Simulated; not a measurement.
Starting geometry of a relaxation of a model of amorphous Ge-Sb-Te (Ge12Sb12Te30), as a machine-learned potential (CHGNet) left it. It is a model cell: composition and starting density were chosen by hand, and all elements were melted together.

```xyz
54
Lattice="11.8978 0.0000 0.0000 0.0000 11.8978 0.0000 0.0000 0.0000 11.8978" Properties=species:S:1:pos:R:3 pbc="T T T"
Ge     6.0201     8.8694     2.2277
Ge     9.9126     3.8940     4.8487
Ge     8.4309     1.8552     8.4050
Ge    11.3437     7.2335    10.2427
Ge     7.6384     7.6831    10.5249
Ge     4.0063     9.6473     6.2789
Ge     8.3760     9.2583     6.0373
Ge     3.4529    11.3157     9.7559
Ge     3.2034     1.9487    11.5994
Ge     4.4299     1.1876     3.6731
Ge     1.2050     4.7145     7.3286
Ge     0.1506     9.5773     3.8097
Sb     9.9660     0.6823     2.1670
Sb     6.3353     1.1032     0.1283
Sb     3.8214     4.9685     4.2420
Sb     2.6357     8.6700     4.0525
Sb     2.2353     9.5700    11.8665
Sb     5.6420     5.2642     7.4625
Sb    10.2954     8.2365     2.1229
Sb    11.2614     3.9318    11.2497
Sb     5.7150     4.8285     1.2648
Sb    11.5695    10.9821     8.6152
Sb     3.8773     6.4746     9.6862
Sb     7.4595    11.1022     7.9610
Te     4.0017     7.2252     0.7231
Te     1.2421     6.1729     5.0111
Te     7.9954     7.0893     7.6548
Te     1.0344     0.2388    11.4063
Te     9.2493     6.3860     4.1816
Te    11.1002     9.1466     6.3070
Te     2.2970    11.5456     7.2628
Te     8.2707     6.2908     0.9356
Te    11.1727     1.8120     7.8415
Te    10.4998     5.2357     8.5971
Te     6.8046     2.4484     2.6536
Te     9.1382     1.7756    11.2603
Te     3.8281    10.8142     2.1991
Te     5.2318     9.1085     8.7416
Te     7.4636     3.3667     6.2381
Te     5.8340    11.6574     5.5606
Te     2.1881     3.9168    10.0315
Te     2.8916     3.1621     2.0756
Te     0.6140     0.2914     3.6526
Te     5.3483     7.4520     4.6833
Te     9.9808     0.9644     5.1240
Te     9.8188     9.5152    10.5212
Te     3.3501     3.2102     6.4579
Te     8.2812    10.2335     3.1859
Te    11.0221     3.4818     2.2685
Te     0.3953     6.5049     0.7794
Te     1.5873     8.2511     9.0281
Te     5.5448     1.2023     9.1117
Te     6.3076     4.6525    10.2682
Te     6.7982    10.1268    11.7490
```

Computed with PBE-D3(BJ), scalar-relativistic without spin-orbit coupling, PAW (unnamed code default set, large-core Te) (plane waves to 420 eV). Sampling: one k-point at (1/4, 1/4, 1/4); Fermi-Dirac width 0.05 eV; no spin polarisation. The cell may change its volume and shape.

Neighbours within Ge-Ge 2.85 Å, Ge-Sb 3.20 Å, Ge-Te 3.10 Å, Sb-Sb 3.34 Å, Sb-Te 3.42 Å, Te-Te 3.31 Å count as bonded.

Question: What does the relaxation do?

Answer: The energy falls by 120 meV/atom in 48 steps, and the largest force component goes from 1.08 to 0.023 eV/Å. The calculation finished and met its thresholds. The volume changes by -1.5 %, to 1659.3 Å³ (the energy change holds a step of up to some meV/atom where a fresh plane-wave basis is taken at the new cell). Stress components of up to 0.0 GPa stay. Mean coordination at one set of cut-offs (metal atoms count anions alone where O, N, F or Cl are present): Ge 4.25 to 3.58, Sb 5.00 to 4.75, Te 3.43 to 3.20.

Question: Which 6 atoms move most, and how (Å, apart from the cell's own change and a common shift)?

Answer: 
```csv
atom,dx,dy,dz
Ge3,1.87,-0.28,0.02
Te33,0.75,0.97,-1.29
Te45,-0.79,-0.63,1.00
Te29,1.01,0.78,-0.62
Sb19,0.47,1.13,-0.43
Te34,-0.25,-0.43,1.17
```
